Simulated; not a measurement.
Consider Gd in the hcp (Mg type) structure (space group P6_3/mmc, No. 194; a = 3.648 Å, c = 5.835 Å; ferromagnetic).

(Cell as relaxed with PBE.)

Levels (PAW): PBE (420 eV, scalar-relativistic without spin-orbit coupling); PBEsol (420 eV, no spin-orbit coupling).

Each level relaxes its own structure.

```tsv
quantity	PBE	PBEsol
volume per atom	33.63 Å³	…
lattice parameter a	3.648 Å	…
lattice parameter c	5.835 Å	…
band gap	zero	…
magnetic state	ferromagnetic	…
largest site moment	7.37 μB	…
```

Problem. Predict the PBEsol column.

Solution. 
- volume per atom, PBEsol: 31.35 Å³
- lattice parameter a, PBEsol: 3.566 Å
- lattice parameter c, PBEsol: 5.695 Å
- band gap, PBEsol: zero
- magnetic state, PBEsol: ferromagnetic
- largest site moment, PBEsol: 7.34 μB

PBE's volume per atom lies 2.28 Å³ above PBEsol's (7.3 %); PBE's lattice parameter a lies 0.0826 Å above PBEsol's (2.3 %); PBE's lattice parameter c lies 0.140 Å above PBEsol's (2.5 %); PBE's largest site moment lies 0.03 μB above PBEsol's; the two agree on the band gap and magnetic state. Neither level is exact; PBEsol is the comparison here, not a measurement.

Other magnetic orders, which the real material may have, were not ruled out. The state of the 4f shell was not checked for lower solutions. No phonon test of stability was made.
